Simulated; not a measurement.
Structures of equal composition on the (100) surface of rock-salt TaC: a layer of Ru, one atom over each C; a layer of Ru, one atom over each Ta. The slabs share one bottom face, and each structure is named by its start. These are constructed structures in small cells; real faces may alloy, dewet or reconstruct in larger ones, and not all known structures of the face are among them. Slabs of about 14 Å with all that they carry, Fermi-Dirac smearing of 0.1 eV. Bottom of the slabs: a bare face, its two planes held. Relaxed from the named starts with such symmetry as they have, on meshes of like density; energies extrapolated to zero smearing; no spin-orbit coupling, no U. Spin-polarised runs, if any, are marked in brackets, and their order is one that fits the cell; the others ran without spin.

Host crystal: rock-salt TaC, a metal or without a clear band gap (PBE).

Method: PBE (plane waves to 420 eV, PAW).

**Question.** Order them by energy per 1x1 cell (lowest first) at the level PBE.

**Answer.** a layer of Ru, one atom over each C (0.000 eV), a layer of Ru, one atom over each Ta (2.133 eV)
